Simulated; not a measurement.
The parent structure is CdGa₂Te₄ (space group I-4, No. 82; a = 6.105 Å, c = 11.788 Å). Axes: x, y, z lie along a, b, c of the conventional cell.

The values are results of PBEsol (PAW, no spin-orbit coupling), not measurements.

The change: the cell is compressed by 1.50 % along x with no lateral relaxation, atoms relaxed at fixed cell.

Problem. Predict the stress tensor and what it implies for the stiffness.

Solution. Stress of the strained cell less that of the base (GPa, compression positive):
```
   0.70   -0.01    0.00
  -0.01    0.30    0.00
   0.00    0.00    0.41
```

Then −Δσ_ii/ε with ε = -0.0150 gives secant stiffness values (nonlinear terms included at this strain): C11 ≈ 46 GPa, C12 ≈ 20 GPa and C13 ≈ 27 GPa.

No phonon test of stability was made.
